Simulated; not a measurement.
Ir, response to strain

Base system: Ir in the fcc (Cu type) structure (space group Fm-3m, No. 225; relaxed with 0.1 eV smearing).

```
CELL_PARAMETERS angstrom
      0.00000     1.92250     1.92250
      1.92250     0.00000     1.92250
      1.92250     1.92250     0.00000
ATOMIC_POSITIONS crystal
  Ir 0.00000 0.00000 0.00000
```

Cartesian axes are those of the cell as printed.

Strains are applied to the cell and any free atomic positions relax; under biaxial strain the out-of-plane vector relaxes too.

Level of theory: DFT with r2SCAN, PAW potentials and a 500 eV plane-wave cutoff, no SOC.

Notes on the quantities. in-plane stress: mean in-plane stress (compression positive).

```csv
variant,in-plane stress,ratio −ε⊥/ε∥,shortest interatomic distance
base,–,–,2.719 Å
"biaxial strain −3.00 %, plane normal [001], relaxed out of plane",+23.9 GPa,0.82,2.637 Å
"biaxial strain −2.50 %, plane normal [001], relaxed out of plane",+19.4 GPa,0.81,2.651 Å
"biaxial strain −2.00 %, plane normal [001], relaxed out of plane",+15.1 GPa,0.81,2.664 Å
"biaxial strain −1.50 %, plane normal [001], relaxed out of plane",___,0.80,2.678 Å
"biaxial strain −1.00 %, plane normal [001], relaxed out of plane",+7.2 GPa,0.80,2.692 Å
"biaxial strain −0.50 %, plane normal [001], relaxed out of plane",+3.5 GPa,–,2.705 Å
```

Problem. Complete the table.

Solution. 
- biaxial strain −1.50 %, plane normal [001], relaxed out of plane, in-plane stress: +11.1 GPa

Whether these cells are dynamically stable was not tested. All final runs are without spin polarisation.
